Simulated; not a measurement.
**AlAs, alloy series**

The parent structure is AlAs in the zinc blende structure (space group F-43m, No. 216).

```yaml
crystal:
  lattice:
    - [0.00000, 2.86422, 2.86422]
    - [2.86422, 0.00000, 2.86422]
    - [2.86422, 2.86422, 0.00000]
  atoms:
    - { symbol: As, position: [0.75000, 0.75000, 0.75000] }
    - { symbol: Al, position: [0.00000, 0.00000, 0.00000] }
```

The other end (x = 1) is AlGa in the zinc blende structure (space group F-43m, No. 216; a hypothetical phase, not in the database extracts checked): 25.92 Å³/atom, gap zero; this end may not be an ambient phase.

Ga replaces a fraction x of As; each row is one arrangement (x, atoms in the cell, starting space group or random), fully relaxed.

The values are results of PBE (PAW; 420 eV plane waves; without spin-orbit coupling), not measurements.

Candidates:
(a) x(Ga) = 0.667, 6 atoms, P3m1
(b) x(Ga) = 0.5, 8 atoms, Cm
(c) x(Ga) = 0.333, 6 atoms, P3m1
(d) x(Ga) = 0.5, 8 atoms, R3m

Before the change:

```
Property                        Result
-----------------------------  -------
Shortest interatomic distance  2.480 Å
```

**Question.** Order them by shortest interatomic distance, highest first.

**Answer.** (c) x(Ga) = 0.333, 6 atoms, P3m1 (2.452 Å), (d) x(Ga) = 0.5, 8 atoms, R3m (2.430 Å), (b) x(Ga) = 0.5, 8 atoms, Cm (2.424 Å), (a) x(Ga) = 0.667, 6 atoms, P3m1 (2.407 Å)

Each cell is one ordered arrangement of few atoms, which overstates ordering effects compared with a random alloy. Stability against distortions was not tested. The final runs are not spin-polarised. Under x(Ga) = 0.667, 6 atoms, P3m1 and x(Ga) = 0.5, 8 atoms, R3m the cell changed shape so far that it is another structure. x(Ga) = 0.5, 8 atoms, Cm also left the zinc blende structure: Ga atoms moved together into direct contact.
